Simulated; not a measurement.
Cu: energy against volume

Cu (fcc, Fm-3m, 11.957 Å³/atom at rest, cube axes along x, y and z) under an equal strain ε along all three axes. PBE in a plane-wave DFT program (PAW, default set), 420 eV, 31×31×31 Γ-centred mesh, Fermi-Dirac smearing 0.10 eV; ions are relaxed within the symmetry of each cell.

Here V stands for volume and E for E less E0.

```csv
volume (Å³/atom),E less E0 (meV/atom),pressure (GPa)
10.913,?,?
11.254,20.37,9.94
11.427,11.19,7.16
11.602,4.85,4.58
11.778,1.17,2.20
11.957,0.00,0.00
12.137,1.20,-2.03
12.319,4.62,-3.90
12.503,10.14,-5.62
12.689,17.62,-7.20
```

Fit E of the 9 rows that show it with the third-order Birch-Murnaghan form, a cubic in V^(-2/3). With u = V^(-2/3) - 0.191, the rows have u = 0.008126, 0.006111, 0.004124, 0.002176, 0.000243, -0.001653, -0.003522, -0.005366, -0.007185. Least squares gives E = 0.028 - 179.08·u + 322581·u² + 927521·u³. Residuals (row less fit): -0.001, -0.002, 0.009, -0.005, -0.004, -0.001, 0.000, 0.006, -0.004; standard error 0.006 (degrees of freedom: 5). Its minimum lies at u = 0.000277, so V0 = (0.191277)^(-3/2) = 11.95. There d²E/du² = 646700 and d³E/du³ = 5565000, so B0 = (4/9) × 11.95^(-7/3) × 646700 × 0.160218 = 141 GPa (the last factor turns the table's units into GPa).

Task: What does the fit predict for E at V = 10.913, and how far is the calculated value from it?

Result: u = 0.012253, so E = 0.028 - 179.08 × 0.012253 + 322581 × 0.012253² + 927521 × 0.012253³ = 47.971 meV/atom. The calculation gives 47.91 meV/atom, 0.061 meV/atom below the prediction (0.1 % of the range of E in the table). The row lies outside the fitted rows, so this is an extrapolation. From the scatter of the fitted rows alone, a prediction at this place has a standard error of 0.029 meV/atom, so the miss is 2.1 times that. The fit uses the volumes as rounded in the table, and that rounding alone shifts E by an amount comparable to the miss, so the miss shows no failure of the Birch-Murnaghan form.

In a metal these values are sensitive to mesh and smearing; energies are taken to zero smearing, stresses follow the free energy. Other structures, which can take over under pressure, weren't tried. Rows are the converged runs of the series near zero and its far end; series whose fitted rows scatter by over a few per cent of the range, as at a crossing or softening among them, aren't shown in this form.
